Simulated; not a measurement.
Cubic perovskite PbTiO₃ (cubic high-temperature phase) was calculated with LDA (plane waves, PAW).

The input as run:

Input:
```yaml
crystal:
  lattice:
    - [3.8839878478, 0.0, 0.0]
    - [0.0, 3.8839878478, 0.0]
    - [0.0, 0.0, 3.8839878478]
  atoms:
    - { symbol: Ti, position: [0.5, 0.5, 0.5] }
    - { symbol: Pb, position: [0.0, 0.0, 0.0] }
    - { symbol: O, position: [0.5, 0.0, 0.5] }
    - { symbol: O, position: [0.0, 0.5, 0.5] }
    - { symbol: O, position: [0.5, 0.5, 0.0] }
basis:
  ecutwfc: 520
  ecutrho_ratio: 4
  xc_grid: 2
kpoints:
  mp_grid: { grid: [8, 8, 8] }
hamiltonian:
  xc: lda
  dispersion: none
  pseudopotentials: { kind: paw }
scf:
  occupations: { method: fermi_dirac, width: 0.01 }
  convergence: { dr2_threshold: 0.0000000005 }
output:
  forces: true
  stress: true
  eigenvalues: true
```

Output (set-up and result lines):

```
Crystal: 5 atoms, lattice volume = 58.591 Å³
Basis set: ecut = 520 eV, 1575 PW (Γ), exchange–correlation on 60×60×60 points (8 copies of the dense FFT grid, shifted against one another)
Bands: 27, of which v1, the nominal top of the filled ones, is band 22 counted from 1 (21 counted from 0)
Symmetry: 48 space group operations
Space group: Pm-3m (ITA 221), of the structure as read, at distance tolerance 3.9e-5 Å
k-points: 35 of 512
Functional: x = slater, c = lda
SCF iter   1: F=—  HF=-15722.851868 eV  |F-HF|=—  |Δ(HF+E_count)|=         —  Δρ=1.99e-2  dr2=2.23e-1
SCF iter   2: F=—  HF=-15722.809739 eV  |F-HF|=—  |Δ(HF+E_count)|=   4.21e-2  Δρ=6.52e-3  dr2=2.75e-2
  ...
SCF iter   6: F=—  HF=-15722.803659 eV  |F-HF|=—  |Δ(HF+E_count)|=   2.30e-6  Δρ=4.11e-6  dr2=5.54e-9
SCF iter   7: F=-15722.803659 eV  HF=-15722.803659 eV  |F-HF|=9.09e-11  |Δ(HF+E_count)|=  7.77e-10  Δρ=9.24e-7  dr2=3.18e-10
SCF 1 converged in 7 iterations: F = -15722.803659 eV  dr2 = 3.18e-10
SCF converged after 7 iterations
Free energy (F): -15722.803659 eV
Internal energy: -15722.803659 eV  (E = F + TS)
E sigma→0 (E₀):  -15722.803659 eV
Fermi energy:    12.014386 eV
--- Forces (eV/Å), atoms counted from 1 ---
  atom   1  Ti     0.00000000    -0.00000000    -0.00000000
  atom   2  Pb    -0.00000000     0.00000000     0.00000000
  atom   3  O      0.00000000    -0.00000000     0.00000000
  atom   4  O      0.00000000     0.00000000     0.00000000
  atom   5  O      0.00000000     0.00000000    -0.00000000
--- Stress (GPa, compression-positive) ---
        0.017098      -0.000000       0.000000
       -0.000000       0.017098      -0.000000
        0.000000       0.000000       0.017098
  P = ⅓ Tr σ = 0.0171 GPa (0.171 kbar)
```

The PAW data were made under PBE.

Note: this is a single point in the cubic structure, where the forces vanish by symmetry. They don't show that it is stable: at low temperature PbTiO₃ is tetragonal and ferroelectric.

The program is a code for electronic structure.
